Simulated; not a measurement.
## O vacancy + N on the O site + N on the O site (monoclinic ZrO2 host)

All values below come from PBE, PAW (plane waves to 420 eV). The supercell holds 96 host sites (2×2×2 repeats of the unit cell), with a 2×2×2 shifted k-point sampling for the final energies. Sites at the start: the O(1,3-fold) site; O(2,4-fold) 2.57 Å away; O(1,3-fold) 2.60 Å away. Charged cells carry a point-charge image correction with potential alignment at far atoms. Dielectric constants: PBE linear response of the host. Finite-size and sampling errors can reach tenths of an eV here.  Spin–orbit coupling is left out. Each state is the lowest found from its start.

Formation energies E_f are given with the Fermi level at the valence-band maximum. Chemical conditions: Zr-rich (Δμ(O) = -5.13 eV, Δμ(N) = -3.46 eV, bounded by rock-salt ZrN; only phases computed here count, gases as isolated molecules at 0 K). Reference phases: N: N2 molecule in a box, O: O2 molecule in a box.

| charge | moment (μB) | point group | largest move off a lattice site (Å) | image correction with alignment (eV) | E_f, Zr-rich (eV) |
|---|---|---|---|---|---|
| +1 | 1.0 | C1 | 0.31 | 0.00 | 2.25 |
| 0 | not spin-polarised | C1 | 0.37 | 0.00 | 3.17 |
| −1 | 1.0 | C1 | 0.21 | 0.13 | 6.36 |

Point groups are those of the whole cell at tolerances of 0.03 and 0.1 Å ("near" where only the looser one holds); none is given for unsettled states.

Transition levels above the valence-band maximum: ε(+1/0) = 0.92 eV; ε(0/−1) = 3.20 eV. On the lower envelope of the bound states, inside the gap: (+1/0) at 0.92 eV; (0/−1) at 3.20 eV.

Flagged in the runs: a host whose relaxation on this sampling wasn't shown to rest, a strain field that reaches the edge of the cell.

All states together cost roughly 4 core-hours.
